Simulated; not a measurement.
**ZnSnP2 (I-42d, No. 122; start mp-4175): properties by level of theory**

```json
[
 {"level (code)": "PBE", "lattice parameter a (Å)": "5.702", "c axis length (Å)": "11.434"},
 {"level (code)": "PBE-D3(BJ)", "lattice parameter a (Å)": "5.629", "c axis length (Å)": "11.297"},
 {"level (code)": "PBE-D4", "lattice parameter a (Å)": "5.630", "c axis length (Å)": "11.299"}
]
```

Caveats: the relaxation could not lower the start's symmetry, so the cell can be a saddle point above a distorted one (PBE, PBE-D3(BJ), PBE-D4). The program's density-functional and Hartree–Fock values are scalar-relativistic unless marked +SOC, with PAW data made under PBE.

A start named mp-… is a Materials Project structure, which can be a computed phase never made.

The program is a first-principles code.
